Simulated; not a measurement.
Defect migration in KBr (Fm-3m): Br vacancy, charge state +1. Level of theory: PBE, PAW (plane waves to 420 eV).

64-site cell at the relaxed PBE lattice, the Γ point alone, smearing 0.01 eV, spin-restricted, no finite-size correction. No zero-point or tunnelling terms. The charge state is imposed; whether it is stable for some Fermi level was not computed. Forms of the defect that were not tried may lie lower.

Barriers: single points on a 2×2×2 k-point mesh shifted by half a step at the bands' geometries.

The only route run: one Br atom jumps into the vacancy from a nearby Br site; the atom moves 4.53 Å along (0.00, 0.48, 0.48) of the unit cell; the moving atom starts with neighbours 2 K at 3.30, 2 K at 3.37, 2 K at 3.42 Å and ends with 2 K at 3.30, 2 K at 3.37, 2 K at 3.42 Å. Its barrier is 0.63 eV. The saddle point's order was not checked, and it lies on a symmetry element of the cell, where a band can be held. The defect has 12 equivalent sites to jump to, 4.74 Å away. Attempt frequency: take 10 THz as a typical guess.

Q: Estimate the defect's diffusion coefficient at 300 K, how far it wanders in 10 years, and how much an error of 0.1 eV in the barrier would matter.

A: kT = 0.0259 eV, so each jump happens at Γ = ν exp(−E/kT) = 1.0e13 × exp(−24.37) ≈ 2.6e+02 s⁻¹. For uncorrelated jumps in a cubic host D = z λ² Γ / 6 = 12 × (4.74e-8 cm)² × 2.6e+02 / 6 ≈ 1.2e-12 cm²/s. The root-mean-square distance is √(6Dt) ≈ 500 µm. An error of 0.1 eV changes D by a factor exp(0.1/kT) ≈ 48, and the distance by its square root. This is the isolated defect's own diffusivity; trapping, its concentration and zero-point motion are left out.
